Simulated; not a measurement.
A self-consistent single point of NbH2 (I4mm, 3 atoms in the cell) with the unnamed code.

Method of the run: PBEsol, default PAW files made with PBE (plane waves; the unnamed code).

```yaml
crystal:
  lattice:
    - [0.00000, 2.29598, 2.29598]
    - [2.29598, 0.00000, 2.29598]
    - [2.29598, 2.29598, 0.00000]
  atoms:
    - { symbol: Nb, position: [0.01089, 0.01089, 0.98911] }
    - { symbol: H, position: [0.25000, 0.25000, 0.25000] }
    - { symbol: H, position: [0.75000, 0.75000, 0.75000] }
```

Reference input (self-consistent single point, DFT, PBEsol, plane waves, default PAW files made with PBE): basis.ecutwfc = 30.9 Ry; kpoints.mp_grid.grid = 12 12 12; hamiltonian.xc = pbesol; hamiltonian.pseudopotentials = {kind: paw} (the program's default PAW files); scf.occupations.method = gaussian; scf.occupations.width = 0.0073 Ry. This run's input differs from it in these lines:

Unnamed-code input:
```diff
@@ -14,3 +14,3 @@
   mp_grid:
-    grid: [12, 12, 12]
+    grid: [6, 6, 6]
 hamiltonian:
@@ -21,4 +21,3 @@
   occupations:
-    method: gaussian
-    width: 0.0073 Ry
+    method: tetrahedron
 output:
```

Log, with long lists cut:

```
SCF iter   1: F=—  HF=-4527.686835 eV  |F-HF|=—  |Δ(HF+E_count)|=         —  Δρ=7.54e-3  dr2=7.83e-3  ethr=1.77e-3  ⟨swp⟩=6.0  Hψ=2027  notcnv=0
all-band conjugate gradients solve this SCF's bands
preconditioner: auto → none
SCF iter   2: F=—  HF=-4527.685814 eV  |F-HF|=—  |Δ(HF+E_count)|=   1.02e-3  Δρ=4.16e-3  dr2=2.54e-3  ethr=5.22e-5  ⟨swp⟩=2.1  Hψ=655  notcnv=0  defer=3
SCF iter   3: F=—  HF=-4527.685139 eV  |F-HF|=—  |Δ(HF+E_count)|=   6.75e-4  Δρ=2.26e-4  dr2=5.04e-6  ethr=1.69e-5  ⟨swp⟩=2.0  Hψ=585  notcnv=0  defer=5
SCF iter   4: F=—  HF=-4527.685137 eV  |F-HF|=—  |Δ(HF+E_count)|=   2.12e-6  Δρ=5.18e-5  dr2=3.70e-7  ethr=3.36e-8  ⟨swp⟩=2.2  Hψ=686  notcnv=0  defer=5
SCF iter   5: F=-4527.685139 eV  HF=-4527.685139 eV  |F-HF|=7.63e-8  |Δ(HF+E_count)|=   1.98e-6  Δρ=2.01e-5  dr2=9.57e-8  ethr=6.67e-10  ⟨swp⟩=5.0  Hψ=1270  notcnv=0
the band table was not solved further: it holds the bands as the self-consistency loop left them (on a frozen-density pass, as that pass's own solve left …
SCF 1 converged in 5 iterations: F = -4527.685139 eV  dr2 = 9.57e-8
Stability not checked (fill_not_monotonic)
Free energy (F): -4527.685139 eV
Internal energy: -4527.685462 eV  (E = F + TS)
E sigma→0 (E₀):  -4527.685139 eV
Entropy (-TS):   0.000323 eV (0.108 meV/atom)
Fermi energy:    14.685285 eV
--- Forces (eV/Å), atoms counted from 1 ---
  atom   1  Nb     0.00000000     0.00000000    -0.38681257
  atom   2  H      0.00000000     0.00000000     0.19343515
  atom   3  H     -0.00000000    -0.00000000     0.19343515
--- Stress (GPa, compression-positive) ---
       -8.415051       0.000000       0.000000
        0.000000      -8.415051       0.000000
        0.000000       0.000000      -8.672080
  P = ⅓ Tr σ = -8.5007 GPa (-85.007 kbar)
  The stress holds the Pulay correction. Without it, at fixed plane waves, as pw.x and ABINIT print it: P = -8.6747 GPa
```

The run converged in 5 iterations. Against the reference run the free energy falls by 7.9 meV/atom, the pressure goes from -8.28 to -8.50 GPa and the largest force hardly changes (0.390 to 0.387 eV/Å).

The starting cell comes from a database of computed structures (which also holds hypothetical and non-ambient phases and stackings), without a prior relaxation at this level. Its lattice was rescaled by up to half a per cent. One atom was moved a little off its site on purpose. Spin polarisation is off. With a pressure of about -9 GPa the cell is away from its equilibrium volume at this level. The unnamed code's pressure includes its estimate of the finite-basis (Pulay) stress.
